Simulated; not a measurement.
La2O3: holes 2.0×10^21 cm⁻³

The reference is La₂O₃ (space group P-3m1, No. 164; a = 3.9404 Å, c = 6.1883 Å).

It is then changed as follows: 0.166 holes added to each cell, a density of 2.0×10^21 cm⁻³, with a uniform compensating background at fixed cell and a 300 K Fermi–Dirac width.

Calculations: PBE, PAW, 420 eV (scalar-relativistic without spin-orbit coupling), earlier PAW set. k-mesh 14×14×8 (Γ-centred); smearing 0.0259 eV (Fermi–Dirac).

Gap between the host's bands: 3.94 eV (base 3.83 eV)
Gap character: indirect, H–A (29 % along) → M (base indirect, L → M)
Fermi level relative to the doped band's edge (positive inside the band; to 0.05 eV): +0.05 eV

Cost of the whole job for the changed cell (relaxation, final SCF and bands): very roughly 4 core-minutes.

Charged cell with a jellium background: band edges are those of the host's band count, energies are not comparable with the neutral cell, and many-body gap narrowing is missing. The run was not spin-polarised and spreads the holes over all cells; magnetic or self-trapped holes (polarons), which are possible in the O 2p bands of an oxide, were not tried. No phonon test of stability was made.
